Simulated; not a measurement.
Zr on the 1x1 (100) surface of rock-salt TaC (cut with top plane C + Ta), one in a 2x1 cell, energies for each (20.0 Å²). Energies are against an atom of hcp Zr, without zero-point or thermal terms; each row is named by its start. No converged result for: 1 more start.

Host crystal: rock-salt TaC, a metal or without a clear band gap (PBE).

Method: PBE (plane waves to 420 eV, PAW).

Set-up: 17 atoms, 6.8 Å thick at the start under the adsorbate (thin: gaps and levels are the slab's own); mesh 5x10x1; 0.1 eV smearing; dipole correction on; 8 atoms held, the rest relaxed; each run with such symmetry as its start has; spin-polarised, no spin-orbit, no U, no dispersion correction.

A negative adsorption energy means that the adsorbate is more stable on the surface than in its reference. Starts that drift may end in the same place. Heights count from the host atoms within 0.3 Å of the top one. Δ work function is the top face's, against the clean slab; the bare bottom face's work function also comes out higher than the clean slab's in every row, so small changes are rough.

```
starting site             E_ads (eV)  height (Å)  nearest host atom (Å)   bonded to  Δ work function (eV)  lateral drift (Å)  moment (μB)
------------------------  ----------  ----------  ---------------------  ----------  --------------------  -----------------  -----------
top Ta                             …        2.71                Ta 2.82          Ta                     …                0.0          1.3
hollow C-C-Ta-Ta                   …        1.97                 C 2.46  2 C + 2 Ta                 -0.31                0.0          0.0
bridge C-Ta (span 2.2 Å)           …        2.15                 C 2.13    C + 4 Ta                 -0.44                1.1          0.6
```

Q: Some entries are withheld; supply them.

A: 
- top Ta, E_ads (eV): 3.27
- top Ta, Δ work function (eV): 0.16 (most of it also shows on the bottom face; the step between the top and bottom vacuum levels changes by only 0.05 eV)
- hollow C-C-Ta-Ta, E_ads (eV): 1.43
- bridge C-Ta (span 2.2 Å), E_ads (eV): 0.87
